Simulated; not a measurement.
SrTiO3: stress against strain

SrTiO3 (cubic perovskite, Pm-3m, 12.199 Å³/atom at rest, cube axes along x, y and z) under a strain ε along a cube axis (axis z), the other axes held. PBE in a plane-wave DFT program (PAW, default set), 420 eV, 8×8×8 Γ-centred mesh, Fermi-Dirac smearing 0.05 eV; ions are relaxed within the symmetry of each cell. Stress is positive for a compressed cell.

Here s stands for strain and y for stress zz.

```
strain (%)  stress zz (GPa)
----------  ---------------
-3.00                     ?
-1.20                  4.03
-0.60                  1.95
0.00                   0.01
0.60                  -1.82
1.20                  -3.52
```

Fit y of the 5 rows that show it with a straight line. Means: s 0, y 0.130. About the means, the sum of products is -11.322 and the sum of squares of s is 3.6000; the slope is their ratio. Least squares gives y = 0.130 - 3.1450·s. Residuals (row less fit): 0.126, -0.067, -0.120, -0.063, 0.124; standard error 0.134 (degrees of freedom: 3). The slope gives the elastic constant C11 = 314 ± 7 GPa.

Question: Estimate the missing y (s = -3.00); what did the run itself give?

Answer: y = 0.130 - 3.1450 × (-3.0) = 9.565 GPa. The calculation gives 11.09 GPa, 1.525 GPa above the prediction (10.4 % of the range of y in the table). The row lies outside the fitted rows, so this is an extrapolation. From the scatter of the fitted rows alone, a prediction at this place has a standard error of 0.258 GPa, so the miss is 5.9 times that.

One order more, fitted to all 11 runs of the series, follows each within 0.04, so the miss is the next term of a smooth law. The primitive cell can neither tilt nor turn polar against its symmetry, as such crystals can under strain. SrTiO3 is here the ideal cubic form; the compound is cubic at room temperature and distorts at low temperature, where its octahedra tilt. Rows are the converged runs of the series near zero and its far end; series whose fitted rows scatter by over a few per cent of the range, as at a crossing or softening among them, aren't shown in this form. Most that stay on the fit to the last digits aren't either.
